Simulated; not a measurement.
**A computed series for SiC: alloy series**

Take SiC in the zinc blende structure (space group F-43m, No. 216; a = 4.380 Å) as the base.

The other end (x = 1) is PdC in the zinc blende structure (space group F-43m, No. 216; a hypothetical phase, not in the database extracts checked): 13.02 Å³/atom, gap zero; this end may not be an ambient phase.

Pd replaces a fraction x of Si; each row is one arrangement (x, atoms in the cell, starting space group or random), fully relaxed.

All numbers come from an electronic-structure code, PBE, PAW, cutoff 420 eV, scalar-relativistic without spin-orbit coupling, earlier PAW set.

Notes on the quantities. deviation of the volume from the linear: Vegard-type) interpolation; mixing energy: to 0.01 eV only: unlike meshes or grids; against an end that may be hypothetical.

```tsv
variant	deviation of the volume from the linear	mixing energy	shortest interatomic distance
base	–	–	1.896 Å
x(Pd) = 0.333, 6 atoms, P3m1	-0.8 %	+0.08 eV/atom	1.855 Å
x(Pd) = 0.333, 6 atoms, Imm2	+0.4 %	+0.22 eV/atom	1.876 Å
x(Pd) = 0.5, 8 atoms, Cm	-1.5 %	___	1.846 Å
x(Pd) = 0.667, 6 atoms, P3m1	___	___	___
```

### Question
Some entries are withheld; estimate them.

### Answer

- x(Pd) = 0.5, 8 atoms, Cm, mixing energy: +0.11 eV/atom
- x(Pd) = 0.667, 6 atoms, P3m1, deviation of the volume from the linear: -0.5 %
- x(Pd) = 0.667, 6 atoms, P3m1, mixing energy: +0.05 eV/atom
- x(Pd) = 0.667, 6 atoms, P3m1, shortest interatomic distance: 1.882 Å

Each cell is one ordered arrangement of few atoms, which overstates ordering effects compared with a random alloy. Whether these cells are dynamically stable was not tested. All final runs are without spin polarisation. PdSi2C3 has a high density of states at the Fermi level and may be magnetic at this level.
